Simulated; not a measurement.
# Step by step: formation energy of SiC2 (P4₂/mmc) from the elements

This concerns the formation energy of SiC2 (P4₂/mmc) from the elements. Reaction: 2 C (graphite) + Si (diamond) → SiC2 (P4₂/mmc). Negative: the products are lower in energy. The value is per atom of the solid.

SiC2 (P4₂/mmc), 6 atoms in the cell; this is a structure built by hand that this text hasn't matched to a measured one. Conventional cell: a = b = 3.1525 Å, c = 6.8694 Å, α = β = γ = 90.00°.

Method: PAW, neutral cells at 0 K with nuclei at rest, on structures from PBE+D3(BJ). The program runs with its default PAW set. Other levels take these structures. The lattices are those relaxed with PBE+D3(BJ), so at other levels the solids can be strained, which adds to the spread.

Total energies of the cells in eV, at zero smearing width. They compare only within one column; the weights balance every element.

```json
[
 {"cell": "SiC2 (P4₂/mmc)", "atoms": "6", "weight": "+1", "PBE+D3(BJ)": "-2274.25239", "RPBE": "-2284.15729"},
 {"cell": "C (graphite)", "atoms": "4", "weight": "−1", "PBE+D3(BJ)": "-1004.33912", "RPBE": "-1008.87576"},
 {"cell": "Si (diamond)", "atoms": "2", "weight": "−1", "PBE+D3(BJ)": "-1272.24291", "RPBE": "-1277.78502"}
]
```

PBE+D3(BJ): (-2274.25239) − (-1004.33912) − (-1272.24291) = 2.330 eV; dividing by 6 atoms gives 0.39 eV/atom.

RPBE: (-2284.15729) − (-1008.87576) − (-1277.78502) = 2.503 eV; dividing by 6 atoms gives 0.42 eV/atom.

What follows from the PBE+D3(BJ) value: A formula unit of SiC2 has 3 atoms, so it forms with 0.3883 × 3 = 1.165 eV, or 112.4 kJ/mol at 96.485 kJ/mol per eV.
